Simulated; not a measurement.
# Response to strain in KZnF3

The parent structure is KZnF3 in the cubic perovskite structure (space group Pm-3m, No. 221; a = 4.0523 Å). Axes: x, y, z lie along the cube axes.

Strains are applied to the cell and any free atomic positions relax; under biaxial strain the out-of-plane vector relaxes too.

All numbers come from PBEsol, no spin-orbit coupling.

```json
[
 {"biaxial strain, plane normal [111], relaxed out of plane (%)": "0", "out-of-plane strain (%)": "0.00"},
 {"biaxial strain, plane normal [111], relaxed out of plane (%)": "0.5", "out-of-plane strain (%)": "-0.45"},
 {"biaxial strain, plane normal [111], relaxed out of plane (%)": "1", "out-of-plane strain (%)": "-0.90"},
 {"biaxial strain, plane normal [111], relaxed out of plane (%)": "1.5", "out-of-plane strain (%)": "?"},
 {"biaxial strain, plane normal [111], relaxed out of plane (%)": "2", "out-of-plane strain (%)": "-1.77"},
 {"biaxial strain, plane normal [111], relaxed out of plane (%)": "2.5", "out-of-plane strain (%)": "-2.19"}
]
```

**Question.** Fit ε⊥ = −νε + γε² (strains in %) to the rows shown and predict the withheld row.

**Answer.** Least squares on the printed values gives ν = 0.91 (the biaxial Poisson response) and γ = 0.015 (largest residual 0.00 %); this predicts -1.34 %, and the run gives -1.34 %, in agreement.

No phonon test of stability was made. Many cubic perovskites are stable only at high temperature; tilts and polar distortions were not tested.
